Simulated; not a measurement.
A structure of fcc Rh (0 0 1) on ceria (0 0 1) (film strained to the substrate, started from cuts of the bulks and a machine-learned relaxation; slabs Ce5O12 and Rh12, which can lie off the formulas) off equilibrium:

```yaml
crystal:
  lattice:
    - [3.86398, 0.00000, -0.03420]
    - [0.00000, 3.86398, 0.08797]
    - [1.36410, 2.24189, 26.71005]
  atoms:
    - { symbol: Ce, position: [0.92311, 0.97575, 0.18640] }
    - { symbol: Ce, position: [0.44393, 0.56070, 0.08465] }
    - { symbol: Ce, position: [0.86476, 0.81799, 0.39085] }
    - { symbol: Ce, position: [0.39633, 0.39219, 0.28866] }
    - { symbol: Ce, position: [0.33181, 0.25182, 0.49176] }
    - { symbol: O, position: [0.43568, 0.01815, 0.13689] }
    - { symbol: O, position: [0.93358, 0.51621, 0.13674] }
    - { symbol: O, position: [0.95070, 0.60253, 0.03711] }
    - { symbol: O, position: [0.44838, 0.10141, 0.03727] }
    - { symbol: O, position: [0.38059, 0.85092, 0.34185] }
    - { symbol: O, position: [0.88081, 0.35116, 0.34185] }
    - { symbol: O, position: [0.91066, 0.43136, 0.23924] }
    - { symbol: O, position: [0.41041, 0.93062, 0.23935] }
    - { symbol: O, position: [0.31245, 0.72133, 0.54656] }
    - { symbol: O, position: [0.81397, 0.22539, 0.54664] }
    - { symbol: O, position: [0.84704, 0.28065, 0.44439] }
    - { symbol: O, position: [0.34781, 0.78274, 0.44425] }
    - { symbol: Rh, position: [0.02256, 0.89114, 0.67648] }
    - { symbol: Rh, position: [0.51805, 0.38724, 0.67638] }
    - { symbol: Rh, position: [0.54765, 0.93235, 0.60540] }
    - { symbol: Rh, position: [0.03335, 0.44703, 0.60487] }
    - { symbol: Rh, position: [0.97895, 0.78537, 0.82045] }
    - { symbol: Rh, position: [0.47833, 0.28474, 0.82048] }
    - { symbol: Rh, position: [0.49900, 0.83701, 0.74928] }
    - { symbol: Rh, position: [0.99744, 0.33843, 0.74916] }
    - { symbol: Rh, position: [0.94544, 0.67387, 0.96496] }
    - { symbol: Rh, position: [0.44406, 0.17228, 0.96512] }
    - { symbol: Rh, position: [0.46192, 0.72968, 0.89202] }
    - { symbol: Rh, position: [0.96165, 0.23032, 0.89196] }
```

Method: PBE (plane waves to 420 eV, PAW). Spin–orbit coupling is left out; the runs are not spin-polarised; cerium has no Hubbard term. Its k-point mesh 8×8×1, Fermi–Dirac width 0.05 eV.

What forces act on the atoms (eV/Å, in the order given), and what is the pressure?


```tsv
atom	Fx	Fy	Fz
Ce1	-0.017	0.000	-0.161
Ce2	-0.037	0.024	-0.063
Ce3	-0.003	0.012	0.120
Ce4	-0.012	0.024	-0.006
Ce5	0.005	0.007	0.609
O6	-0.042	-0.022	0.169
O7	0.009	0.024	0.177
O8	-0.074	0.115	-0.767
O9	-0.135	0.041	-0.770
O10	-0.007	0.025	-0.062
O11	-0.009	0.024	-0.061
O12	-0.011	0.010	0.053
O13	-0.010	0.017	0.043
O14	0.015	0.049	0.706
O15	-0.026	0.011	0.704
O16	0.005	0.035	-0.238
O17	-0.013	0.007	-0.222
Rh18	-0.061	-0.080	0.256
Rh19	0.082	0.040	0.281
Rh20	-0.131	0.102	-0.771
Rh21	0.157	-0.185	-0.715
Rh22	0.009	-0.031	0.037
Rh23	0.032	-0.010	0.031
Rh24	-0.009	0.004	-0.271
Rh25	0.048	-0.043	-0.271
Rh26	0.097	-0.093	0.088
Rh27	0.120	-0.063	0.047
Rh28	0.004	-0.005	0.355
Rh29	0.014	-0.040	0.701
```

Pressure: -1.56 GPa.
